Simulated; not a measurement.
The reference is AgI in the rock salt structure (space group Fm-3m, No. 225; a = 6.0312 Å; a model cell, its experimental status unchecked).

The change: cell and atoms relaxed at a pressure of 1.5 GPa.

Levels (PAW): PBE-D3(BJ) (420 eV, no SOC); HSE06 (420 eV, spin-orbit coupling left out).

The geometry is relaxed with PBE-D3(BJ).

| Quantity | Result |
|---|---|
| PBE-D3(BJ) lowest conduction level above the VBM at special points | X 0.46 eV; Γ 1.10 eV; K 1.99 eV |

With HSE06 at the same geometry, the lowest conduction level above the VBM at special points goes from X 0.46 eV; Γ 1.10 eV; K 1.99 eV to X 1.58 eV; Γ 2.29 eV; K 3.11 eV.

Single points use the geometry relaxed with PBE-D3(BJ). HSE06 gaps are upper bounds (no full band path). The levels and masses belong to the bands next to the band gap. Load acts through the strain it causes; cell and atoms are relaxed under it. Stability against distortions was not tested. The base started in Pnma and relaxed to Fm-3m at this level. This is not the structure that AgI has at room temperature and ambient pressure.
